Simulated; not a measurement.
Functionals compared on the (320) surface of silicon in its 1x1 cell, relaxed from an ideal cut (the real face may reconstruct), outermost plane spacing 0.38 Å in the ideal cut (in the relaxation 2 Si–Si bonds formed), in the program (plane waves, PAW). The structure was relaxed with PBE; the other rows are single points on it, each with its references at the same level. Cutoff 420 eV (500 eV for r2SCAN). Ionisation potential less electron affinity is the bulk band gap; PBE's edges come from a band calculation, the others move with the bulk's levels on the slab's mesh.

Set-up: 31 atoms, 11.4 Å thick at the start; mesh 5x3x1; 0.025 eV smearing; dipole correction on; all atoms relaxed; no symmetry held; no spin, no spin-orbit, no U. These notes are the PBE run's.

A dash marks a value that is undefined for that row or was read on another mesh.

```csv
functional,surface energy (J/m²),ionisation potential (eV),electron affinity (eV),gap of the slab on its k-mesh (eV),highest filled level below the top vacuum level (eV),rough cost of the single point
PBE,1.45,4.80,4.19,0.22,5.00,–
LDA,1.64,4.92,4.42,–,–,roughly 60 core-seconds
PBEsol,1.55,4.79,4.29,–,–,around 60 core-seconds (rough)
RPBE,1.35,4.76,4.09,0.23,4.95,about 60 core-seconds (a rough figure)
r2SCAN,?,?,?,?,?,about 2.8 core-minutes (a rough figure)
```

Q: What belongs in the gaps?

A: 
- r2SCAN, surface energy (J/m²): 1.68
- r2SCAN, ionisation potential (eV): 5.00
- r2SCAN, electron affinity (eV): 4.20
- r2SCAN, gap of the slab on its k-mesh (eV): 0.29
- r2SCAN, highest filled level below the top vacuum level (eV): 5.16

The program is a quantum-chemistry and plane-wave code.
